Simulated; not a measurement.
Start of a relaxation of fcc Al (1 1 1) on corundum (0 0 1), one O vacancy in the substrate at each interface (film strained to the substrate, faces as cut), prepared with a machine-learned potential:

```yaml
crystal:
  lattice:
    - [8.32900, 0.00000, -0.00086]
    - [0.00000, 4.80875, -0.00765]
    - [1.38516, 1.96459, 24.85602]
  atoms:
    - { symbol: Al, position: [0.47610, 0.42375, 0.13265] }
    - { symbol: Al, position: [0.96514, 0.93919, 0.13941] }
    - { symbol: Al, position: [0.45224, 0.84512, 0.04575] }
    - { symbol: Al, position: [0.83399, 0.47527, 0.05738] }
    - { symbol: Al, position: [0.65184, 0.95068, 0.12337] }
    - { symbol: Al, position: [0.14864, 0.48130, 0.12266] }
    - { symbol: Al, position: [0.30035, 0.91107, 0.20652] }
    - { symbol: Al, position: [0.79544, 0.40693, 0.20897] }
    - { symbol: O, position: [0.63849, 0.64019, 0.08383] }
    - { symbol: O, position: [0.49712, 0.12800, 0.08733] }
    - { symbol: O, position: [0.98931, 0.66133, 0.08996] }
    - { symbol: O, position: [0.48525, 0.76151, 0.17543] }
    - { symbol: O, position: [0.98704, 0.27029, 0.17515] }
    - { symbol: O, position: [0.78813, 0.76833, 0.17648] }
    - { symbol: O, position: [0.28688, 0.26995, 0.17236] }
    - { symbol: O, position: [0.63424, 0.23069, 0.17553] }
    - { symbol: O, position: [0.13466, 0.74435, 0.17427] }
    - { symbol: O, position: [0.83556, 0.13101, 0.09232] }
    - { symbol: O, position: [0.32807, 0.59728, 0.08709] }
    - { symbol: Al, position: [0.27733, 0.86531, 0.31531] }
    - { symbol: Al, position: [0.77813, 0.36394, 0.31623] }
    - { symbol: Al, position: [0.62496, 0.89734, 0.22862] }
    - { symbol: Al, position: [0.12698, 0.39826, 0.22840] }
    - { symbol: Al, position: [0.44822, 0.37318, 0.29583] }
    - { symbol: Al, position: [0.94901, 0.87192, 0.29677] }
    - { symbol: Al, position: [0.60132, 0.83968, 0.38339] }
    - { symbol: Al, position: [0.09919, 0.33895, 0.38373] }
    - { symbol: O, position: [0.43898, 0.04004, 0.26207] }
    - { symbol: O, position: [0.94081, 0.53890, 0.26229] }
    - { symbol: O, position: [0.28717, 0.57983, 0.26187] }
    - { symbol: O, position: [0.78777, 0.07990, 0.26252] }
    - { symbol: O, position: [0.28543, 0.19817, 0.34982] }
    - { symbol: O, position: [0.78734, 0.69708, 0.34999] }
    - { symbol: O, position: [0.59093, 0.19814, 0.34898] }
    - { symbol: O, position: [0.09130, 0.69789, 0.34967] }
    - { symbol: O, position: [0.43850, 0.65721, 0.34955] }
    - { symbol: O, position: [0.93913, 0.15734, 0.35021] }
    - { symbol: O, position: [0.13503, 0.03934, 0.26245] }
    - { symbol: O, position: [0.63535, 0.53895, 0.26309] }
    - { symbol: Al, position: [0.57377, 0.78509, 0.48851] }
    - { symbol: Al, position: [0.07649, 0.25438, 0.48956] }
    - { symbol: Al, position: [0.43060, 0.32980, 0.40309] }
    - { symbol: Al, position: [0.92579, 0.82567, 0.40556] }
    - { symbol: Al, position: [0.26065, 0.79725, 0.47261] }
    - { symbol: Al, position: [0.74992, 0.31297, 0.47938] }
    - { symbol: Al, position: [0.39177, 0.25941, 0.55436] }
    - { symbol: Al, position: [0.76968, 0.89133, 0.56657] }
    - { symbol: O, position: [0.74071, 0.97513, 0.43660] }
    - { symbol: O, position: [0.23877, 0.46600, 0.43699] }
    - { symbol: O, position: [0.59193, 0.50579, 0.43648] }
    - { symbol: O, position: [0.09119, 0.99183, 0.43794] }
    - { symbol: O, position: [0.58630, 0.09588, 0.52819] }
    - { symbol: O, position: [0.39001, 0.60488, 0.51956] }
    - { symbol: O, position: [0.89657, 0.13860, 0.52523] }
    - { symbol: O, position: [0.23577, 0.07408, 0.52235] }
    - { symbol: O, position: [0.72828, 0.60788, 0.52480] }
    - { symbol: O, position: [0.43772, 0.96820, 0.43558] }
    - { symbol: O, position: [0.93910, 0.46651, 0.43977] }
    - { symbol: Al, position: [0.57358, 0.72830, 0.66092] }
    - { symbol: Al, position: [0.23848, 0.72719, 0.66516] }
    - { symbol: Al, position: [0.40065, 0.23023, 0.65906] }
    - { symbol: Al, position: [0.91278, 0.72652, 0.65495] }
    - { symbol: Al, position: [0.06765, 0.22636, 0.66556] }
    - { symbol: Al, position: [0.73511, 0.22531, 0.66651] }
    - { symbol: Al, position: [0.54596, 0.35789, 0.75836] }
    - { symbol: Al, position: [0.21448, 0.35706, 0.75946] }
    - { symbol: Al, position: [0.38135, 0.85840, 0.75900] }
    - { symbol: Al, position: [0.88055, 0.36002, 0.75923] }
    - { symbol: Al, position: [0.04593, 0.85630, 0.75894] }
    - { symbol: Al, position: [0.71357, 0.85480, 0.75871] }
    - { symbol: Al, position: [0.52646, 0.98954, 0.85618] }
    - { symbol: Al, position: [0.19498, 0.98936, 0.85581] }
    - { symbol: Al, position: [0.36138, 0.48624, 0.85584] }
    - { symbol: Al, position: [0.86101, 0.98877, 0.85522] }
    - { symbol: Al, position: [0.02697, 0.48725, 0.85590] }
    - { symbol: Al, position: [0.69441, 0.48970, 0.85515] }
    - { symbol: Al, position: [0.51048, 0.62008, 0.95058] }
    - { symbol: Al, position: [0.17864, 0.62282, 0.94858] }
    - { symbol: Al, position: [0.33712, 0.12373, 0.95969] }
    - { symbol: Al, position: [0.84492, 0.62245, 0.95318] }
    - { symbol: Al, position: [0.01024, 0.12078, 0.95212] }
    - { symbol: Al, position: [0.67618, 0.12407, 0.94999] }
```

Computed with PBE (plane waves to 420 eV, PAW). Scalar-relativistic, without spin–orbit coupling; the runs are not spin-polarised. Its k-point mesh 3×6×1, Fermi–Dirac width 0.05 eV.

Held fixed: cell quantities a, b, gamma; free forces relaxed under 0.04 eV/Å.

Q: What does it relax into, and how much energy is released?

A: The energy falls by 0.600 eV, and the end has space group P1.

```yaml
crystal:
  lattice:
    - [8.32900, 0.00001, -0.00321]
    - [0.00001, 4.80867, 0.02900]
    - [1.37819, 2.15452, 25.19267]
  atoms:
    - { symbol: Al, position: [0.47996, 0.45051, 0.13343] }
    - { symbol: Al, position: [0.96245, 0.95938, 0.14223] }
    - { symbol: Al, position: [0.45898, 0.87626, 0.04819] }
    - { symbol: Al, position: [0.83223, 0.50949, 0.06232] }
    - { symbol: Al, position: [0.65304, 0.97786, 0.12599] }
    - { symbol: Al, position: [0.15556, 0.52399, 0.12691] }
    - { symbol: Al, position: [0.30358, 0.93254, 0.20809] }
    - { symbol: Al, position: [0.79775, 0.42311, 0.21013] }
    - { symbol: O, position: [0.64082, 0.67005, 0.08643] }
    - { symbol: O, position: [0.50090, 0.15493, 0.08859] }
    - { symbol: O, position: [0.99388, 0.68375, 0.09236] }
    - { symbol: O, position: [0.48590, 0.78458, 0.17651] }
    - { symbol: O, position: [0.99088, 0.29281, 0.17579] }
    - { symbol: O, position: [0.78915, 0.78719, 0.17785] }
    - { symbol: O, position: [0.28925, 0.29490, 0.17292] }
    - { symbol: O, position: [0.63622, 0.25414, 0.17663] }
    - { symbol: O, position: [0.13610, 0.77775, 0.17587] }
    - { symbol: O, position: [0.83829, 0.15714, 0.09414] }
    - { symbol: O, position: [0.33147, 0.62916, 0.08832] }
    - { symbol: Al, position: [0.27932, 0.87432, 0.31581] }
    - { symbol: Al, position: [0.77953, 0.37224, 0.31664] }
    - { symbol: Al, position: [0.62560, 0.91275, 0.22984] }
    - { symbol: Al, position: [0.12833, 0.41110, 0.23073] }
    - { symbol: Al, position: [0.45041, 0.38457, 0.29609] }
    - { symbol: Al, position: [0.95062, 0.88253, 0.29692] }
    - { symbol: Al, position: [0.60436, 0.84410, 0.38288] }
    - { symbol: Al, position: [0.10163, 0.34593, 0.38202] }
    - { symbol: O, position: [0.44085, 0.05445, 0.26263] }
    - { symbol: O, position: [0.94307, 0.55190, 0.26281] }
    - { symbol: O, position: [0.28887, 0.59325, 0.26244] }
    - { symbol: O, position: [0.78965, 0.09231, 0.26296] }
    - { symbol: O, position: [0.28684, 0.20491, 0.34994] }
    - { symbol: O, position: [0.78909, 0.70242, 0.35010] }
    - { symbol: O, position: [0.59286, 0.20394, 0.34880] }
    - { symbol: O, position: [0.09287, 0.70364, 0.34922] }
    - { symbol: O, position: [0.44028, 0.66452, 0.34980] }
    - { symbol: O, position: [0.94108, 0.16356, 0.35035] }
    - { symbol: O, position: [0.13708, 0.05332, 0.26353] }
    - { symbol: O, position: [0.63709, 0.55291, 0.26393] }
    - { symbol: Al, position: [0.57695, 0.77934, 0.48675] }
    - { symbol: Al, position: [0.07458, 0.23312, 0.48591] }
    - { symbol: Al, position: [0.43220, 0.33386, 0.40259] }
    - { symbol: Al, position: [0.92640, 0.82450, 0.40465] }
    - { symbol: Al, position: [0.26754, 0.79783, 0.47046] }
    - { symbol: Al, position: [0.75008, 0.30686, 0.47922] }
    - { symbol: Al, position: [0.39790, 0.24883, 0.55049] }
    - { symbol: Al, position: [0.77068, 0.88142, 0.56447] }
    - { symbol: O, position: [0.74399, 0.97227, 0.43625] }
    - { symbol: O, position: [0.23902, 0.46394, 0.43695] }
    - { symbol: O, position: [0.59384, 0.50280, 0.43609] }
    - { symbol: O, position: [0.09389, 0.97909, 0.43698] }
    - { symbol: O, position: [0.58899, 0.08699, 0.52640] }
    - { symbol: O, position: [0.39171, 0.60034, 0.51836] }
    - { symbol: O, position: [0.89829, 0.12830, 0.52430] }
    - { symbol: O, position: [0.23623, 0.07354, 0.52063] }
    - { symbol: O, position: [0.72899, 0.60193, 0.52424] }
    - { symbol: O, position: [0.44080, 0.96999, 0.43487] }
    - { symbol: O, position: [0.94074, 0.46218, 0.43979] }
    - { symbol: Al, position: [0.55516, 0.72494, 0.66063] }
    - { symbol: Al, position: [0.22177, 0.72615, 0.66442] }
    - { symbol: Al, position: [0.38927, 0.22893, 0.65451] }
    - { symbol: Al, position: [0.89142, 0.72505, 0.65791] }
    - { symbol: Al, position: [0.05473, 0.22506, 0.66386] }
    - { symbol: Al, position: [0.72197, 0.22522, 0.66191] }
    - { symbol: Al, position: [0.54093, 0.33774, 0.75747] }
    - { symbol: Al, position: [0.21001, 0.34090, 0.75770] }
    - { symbol: Al, position: [0.37681, 0.84475, 0.75748] }
    - { symbol: Al, position: [0.87416, 0.34122, 0.75903] }
    - { symbol: Al, position: [0.04158, 0.83861, 0.75912] }
    - { symbol: Al, position: [0.71005, 0.84041, 0.75402] }
    - { symbol: Al, position: [0.52373, 0.95787, 0.85931] }
    - { symbol: Al, position: [0.19317, 0.96032, 0.85372] }
    - { symbol: Al, position: [0.36007, 0.45835, 0.85372] }
    - { symbol: Al, position: [0.85750, 0.95590, 0.85434] }
    - { symbol: Al, position: [0.02432, 0.45858, 0.85536] }
    - { symbol: Al, position: [0.69370, 0.46126, 0.85598] }
    - { symbol: Al, position: [0.51231, 0.57144, 0.95157] }
    - { symbol: Al, position: [0.17866, 0.57188, 0.94899] }
    - { symbol: Al, position: [0.34264, 0.07267, 0.95545] }
    - { symbol: Al, position: [0.84511, 0.56713, 0.95815] }
    - { symbol: Al, position: [0.01241, 0.06990, 0.94800] }
    - { symbol: Al, position: [0.67914, 0.07187, 0.95226] }
```
